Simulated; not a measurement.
## HgS in the zinc blende structure (space group F-43m, No. 216)

Space group F-43m (No. 216); a = 5.9284 Å, b = 5.9284 Å, c = 5.9284 Å, α = 90.00°, β = 90.00°, γ = 90.00°

```json
[
 {"atom": "S", "site": "4d", "symmetry": "-43m", "x": "0.7500", "y": "0.7500", "z": "0.7500"},
 {"atom": "Hg", "site": "4a", "symmetry": "-43m", "x": "0.0000", "y": "0.0000", "z": "0.0000"}
]
```
(The calculation used a cell of 2 atoms; values per cell refer to that cell.)

Calculations: r2SCAN, no spin-orbit coupling. k-mesh 10×10×10 (Γ-centred); smearing 0.05 eV (Fermi–Dirac).

* **Volume per atom**: 26.05 Å³
* **Density**: 7.42 g/cm³
* **Band gap**: zero
* **Total energy**: -7367.028 eV/atom (σ→0; compares only within this code and set-up)

With Hg present, leaving out spin-orbit coupling can change the band edges. No phonon test of stability was made. All final runs are without spin polarisation. The zero or small gap of HgS can change with the level of theory.
